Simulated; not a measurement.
AlP (F-43m), r2SCAN with spin-orbit coupling, rigid bands: N_v = 5.81e19 cm⁻³ at 300 K and a hole conductivity mass of 0.690 mₑ.

Question: For 1e17 holes per cm³ at 300 K, place the Fermi level, estimate the Seebeck coefficient of a parabolic band with constant τ, and give mobility and conductivity for τ = 10 fs.

Answer: The level lies k_BT ln(N_v/p) = 0.165 eV above the valence-band maximum. S ≈ +(k_B/e)[ln(N_v/p) + 5/2] = 764 μV/K, against 792 μV/K from the full bands (mean over directions). μ = eτ/m = 25.5 cm²/(V·s) and σ = peμ = 0.408 S/cm. τ is assumed, not computed.

Band transport and this doping are assumed; polarons and phonon drag are left out.
